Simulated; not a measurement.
zinc blende CdTe, (001) cell, strained to InSb -3.0% (held in plane at the lattice of InSb strained by -3 %): strain -2.64 and -2.64 % in plane, +3.36 % along the normal after relaxing.

```yaml
crystal:
  lattice:
    - [4.55558, 0.00000, 0.00000]
    - [0.00000, 4.55558, 0.00000]
    - [0.00000, 0.00000, 6.84006]
  atoms:
    - { symbol: Cd, position: [0.00000, 0.00000, 0.00000] }
    - { symbol: Te, position: [0.50000, 0.00000, 0.25000] }
    - { symbol: Cd, position: [0.50000, 0.50000, 0.50000] }
    - { symbol: Te, position: [0.00000, 0.50000, 0.75000] }
```

Methods: PBE (plane waves to 420 eV, PAW); r2SCAN (plane waves to 500 eV, PAW); PBE with spin-orbit coupling (plane waves to 420 eV, PAW); HSE06 (plane waves to 420 eV, PAW); HSE06 with spin-orbit coupling (plane waves to 420 eV, PAW). Geometries and values that name no level are of the first. Values not marked SOC have no spin–orbit coupling. Its k-point mesh 7×7×5, Fermi–Dirac width 0.01 eV. HSE06 ran on meshes of its own (5×5×3, 4×4×3); its edges and gaps are taken over the mesh and over extra points off it, mostly where PBE has its edges.

All levels ran on one geometry.

| level | mesh | gap (eV) | valence edge over the mean potential (eV) | conduction edge (eV) |
|---|---|---|---|---|
| PBE | 7×7×5 | 0.56 | 0.02 | 0.59 |
| r2SCAN | 7×7×5 | 1.06 | -0.23 | 0.83 |
| HSE06 | 5×5×3 | … | … | … |
| PBE+SOC | 7×7×5 | 0.30 | 0.30 | 0.59 |
| HSE06+SOC | 4×4×3 | … | … | … |

**Question.** Some entries are withheld; supply them.

**Answer.** 
- HSE06, gap (eV): 1.40
- HSE06, valence edge over the mean potential (eV): -0.46
- HSE06, conduction edge (eV): 0.95
- HSE06+SOC, gap (eV): 1.11
- HSE06+SOC, valence edge over the mean potential (eV): -0.15
- HSE06+SOC, conduction edge (eV): 0.96
